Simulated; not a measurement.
Step by step: energy of configuration A over configuration B

Consider the energy of configuration A over configuration B. The value is E(A) − E(B).

A: a slab of C (diamond, Fd-3m) cut along (100), 32 atoms, square cell of 5.05 Å (25.5 Å²), symmetry P1 within 0.02 Å, 7.9 Å thick under 16 Å of vacuum, in-plane vectors held at the crystal's; planes from bottom to top: H4 | C4 × 6 | Si | H3, its two faces unlike (dipole correction applied); added, foreign or displaced atoms, above the top plane and below the bottom plane: C2H3Si bound through C to 2 C at 1.53 Å; C2 bound through C to 2 C at 1.51 Å; four times H bound to 1 C at 1.10 Å; spin state with PBE: parallel moments, net moment 1.0 μB a cell.

B: a slab of C (diamond, Fd-3m) cut along (100), 32 atoms, square cell of 5.05 Å (25.5 Å²), symmetry P1 within 0.02 Å, 8.2 Å thick under 16 Å of vacuum, in-plane vectors held at the crystal's; planes from bottom to top: H4 | C4 × 6 | SiH2 | H, its two faces unlike (dipole correction applied); added, foreign or displaced atoms, above the top plane and below the bottom plane and within the planes: C2 bound through C to 2 C at 1.52 Å; four times H bound to 1 C at 1.10 Å; SiH3 bound through Si to 1 C at 1.93 Å; spin state with PBE: net moment 1.0 μB a cell.

The program with PAW potentials; structures come from PBE relaxations, nuclei static, no net charge. The program runs with its default PAW set. Other levels take these structures. The lattices are those relaxed with PBE, so at other levels the solids can be strained, which adds to the spread. Larger cells are relaxed from a start prepared with the learned potential CHGNet, on a coarser mesh till forces fall under 0.03 eV/Å, which some starts already meet. A dispersion term (D3(BJ), or D4 for r2SCAN) was computed beside these levels and is taken off wherever the name lacks it. The PAW files were made for PBE and serve at the other functionals too. Space groups of crystals are read within 0.01 Å. No search over spin orders was made beyond those shown.

Total energies of the cells in eV, at zero smearing width. They compare only within one column; the weights balance every element.

```
cell                                   atoms  weight          PBE         RPBE
-------------------------------------  -----  ------  -----------  -----------
A: C(100) slab with C2 + C2H3Si + 4 H     32      +1  -6757.62822  -6792.02122
B: C(100) slab with C2 + 4 H + SiH3       32      −1  -6758.69243  -6793.11752
```

PBE: (-6757.62822) − (-6758.69243) = 1.064 eV.

RPBE: (-6792.02122) − (-6793.11752) = 1.096 eV.
